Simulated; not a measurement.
Consider PbTiO₃ in the cubic perovskite structure (space group Pm-3m, No. 221; a = 3.935 Å). Axes: x, y, z lie along the cube axes.

Computed with r2SCAN, scalar-relativistic without spin-orbit coupling.

A first run, uniaxial strain ε_zz = −1.19 %, gives secant values C11 ≈ 340 GPa and C12 ≈ 130 GPa from its stress. A second run applies isotropic strain +0.43 %.

What does linear elasticity predict for the bulk modulus −ΔP/(ΔV/V₀) in the second run, and what does the run give?

Linear elasticity: (C11 + 2 C12)/3 = 200 GPa. The run gives 190 GPa; any difference comes from nonlinear terms at these strains and numerical noise.

No phonon test of stability was made. The final runs are not spin-polarised. Many cubic perovskites are stable only at high temperature; tilts and polar distortions were not tested. This is not the structure that PbTiO3 has at room temperature and ambient pressure.
